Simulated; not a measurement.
Consider Hf in the hcp (Mg type) structure (space group P6_3/mmc, No. 194; a = 3.204 Å, c = 5.073 Å; relaxed with 0.1 eV smearing). Axes: x lies along a and z along c of the hexagonal cell.

Method: Kohn–Sham DFT with the PBE functional, run with PAW and 420 eV plane waves, spin-orbit coupling left out.

Strains are applied to the cell and any free atomic positions relax.

One change was made to it. Results:

The energy rises by 1.2 meV/atom; the pressure (mean of the normal stresses, compression positive) goes from zero to -1.0 GPa.

Question: Which change produced these results?
(A) uniaxial strain ε_xx = +3.00 %
(B) uniaxial strain ε_xx = −0.50 %
(C) uniaxial strain ε_xx = −2.50 %
(D) uniaxial strain ε_xx = +1.00 %

Answer: D, uniaxial strain ε_xx = +1.00 %. For comparison, the pressure in the other runs: uniaxial strain ε_xx = +3.00 % gives -2.9 GPa; uniaxial strain ε_xx = −2.50 % gives 2.8 GPa; uniaxial strain ε_xx = −0.50 % gives 0.5 GPa.

Whether these cells are dynamically stable was not tested. The final runs are not spin-polarised.
